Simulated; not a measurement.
# YN, response to strain

The parent structure is YN in the rock salt structure (space group Fm-3m, No. 225; a = 4.896 Å). Axes: x, y, z lie along the cube axes.

Strains are applied to the cell and any free atomic positions relax.

Computed with r2SCAN (plane waves to 500 eV, PAW, spin-orbit coupling left out).

Candidates:
(a) tensor shear ε_xy = +1.14 %
(b) tensor shear ε_xy = +0.57 %
(c) tensor shear ε_xy = +1.71 %
(d) tensor shear ε_xy = +0.86 %
(e) tensor shear ε_xy = +1.43 %

Notes on the quantities. energy relative to the base: free energy F.

Q: Order them by energy relative to the base, highest first.

A: (c) tensor shear ε_xy = +1.71 % (+7.0 meV/atom), (e) tensor shear ε_xy = +1.43 % (+4.9 meV/atom), (a) tensor shear ε_xy = +1.14 % (+3.1 meV/atom), (d) tensor shear ε_xy = +0.86 % (+1.8 meV/atom), (b) tensor shear ε_xy = +0.57 % (+0.8 meV/atom)

No phonon test of stability was made.

The program is a first-principles code.
